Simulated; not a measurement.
Start from TlBiS₂ (space group R-3m, No. 166).

```
CELL_PARAMETERS angstrom
      2.07859     1.20008     7.44473
     -2.07859     1.20008     7.44473
      0.00000    -2.40015     7.44473
ATOMIC_POSITIONS crystal
  Tl 0.50000 0.50000 0.50000
  Bi 0.00000 0.00000 0.00000
  S  0.26316 0.26316 0.26316
  S  0.73684 0.73684 0.73684
```

Cartesian axes are those of the cell as printed.

Calculations: plane-wave PAW DFT at the PBE level (unnamed code 420 eV), spin-orbit coupling left out.

The change: uniaxial strain ε_zz = −3.00 %, all other strain components held at zero, atoms relaxed at fixed cell.

**Question.** Predict the stress tensor and what it implies for the stiffness.

**Answer.** Stress of the strained cell less that of the base (GPa, compression positive):
```
   0.95    0.00    0.00
   0.00    0.95    0.00
   0.00    0.00    1.80
```

Then −Δσ_ii/ε with ε = -0.0300 gives secant stiffness values (nonlinear terms included at this strain): C33 ≈ 60 GPa, C13 ≈ 32 GPa and C23 ≈ 32 GPa.

As a check, the harmonic strain energy −½ V₀ Δσ:ε is 4.7 meV/atom; the computed energy rise is 4.7 meV/atom.

Stability against distortions was not tested.
